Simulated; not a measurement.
Take CuAu (space group P4/mmm, No. 123; a = 2.813 Å, c = 3.593 Å; relaxed with 0.1 eV smearing) as the base. Axes: x, y, z lie along a, b, c of the conventional cell.

Computed with PBEsol (PAW; 420 eV plane waves; spin-orbit coupling left out).

For the base:

```
Item                                Value
-----------------------------  ----------
Shortest interatomic distance  5.065 bohr
```

One thing is altered: compressive biaxial strain of 0.50 % in the plane normal to [001], as in epitaxy on a mismatched substrate; the out-of-plane cell vector and the atoms relax.

Task: How does this affect the out-of-plane strain, in-plane stress and shortest interatomic distance?

Result: The out-of-plane strain amounts to +0.87 %; the mean in-plane stress (compression positive) is +0.4 GPa; the shortest interatomic distance grows by 0.006 bohr, from 5.065 bohr to 5.071 bohr.

No phonon test of stability was made. All final runs are without spin polarisation.
